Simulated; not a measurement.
Model: C(111) 1x1 surface, 12 top atoms, 3 bilayers, bottom bilayer H-capped and fixed, every top atom capped by H; cell 7.5 x 8.7 Å; two neighbouring H replaced by NH2; about 5 Å thick over the host's atoms, 36 atoms held. Method: PBE-D3(BJ) (plane waves to 420 eV, PAW). Sampling: 2x1x1 k points. The slab states were run without spin polarisation. No Hubbard U. A thicker slab, a larger cell or a denser mesh can move such energies by a tenth of an eV or more. All energies are electronic energies at 0 K, without vibrations. Each state was relaxed from one prepared geometry.

End state of this step: DMZ exchanges a ligand with a surface N-H group and alkane forms. Atoms near the product:

```csv
atom,x (Å),y (Å),z (Å)
C(0),-0.009,8.698,6.702
H(14),-0.022,8.689,7.804
C(16),1.250,6.542,6.698
H(29),-0.036,4.364,7.814
H(30),1.215,6.596,7.802
C(31),2.518,8.701,6.699
H(45),2.543,8.662,7.803
C(48),3.780,6.538,6.699
H(61),3.794,6.552,7.804
H(76),5.033,8.707,7.810
H(93),-1.254,6.528,7.805
N(94),2.506,4.432,8.266
H(95),1.268,6.491,10.527
H(96),2.167,5.342,8.565
N(97),1.095,10.781,8.241
H(98),1.400,11.689,8.616
H(99),1.742,10.088,8.615
Zn(a0),3.798,3.761,9.398
C(a1),1.761,7.469,10.578
H(a2),1.986,7.707,11.624
H(a3),2.695,7.442,10.003
H(a4),1.095,8.233,10.161
C(a5),4.969,3.012,10.719
H(a6),5.920,2.721,10.251
H(a7),5.182,3.739,11.515
H(a8),4.522,2.121,11.179
```

Problem. What energy does it take to move CH4 into the gas, one a cell, with the surface relaxed behind it, and what are its closest contacts before it leaves?

Solution. 0.20 eV. Its closest contacts to the rest of the cell: H(95)...H(96) 2.44 Å, H(a4)...H(99) 2.50 Å, H(a3)...H(45) 2.52 Å.

Here DMZ is dimethylzinc.
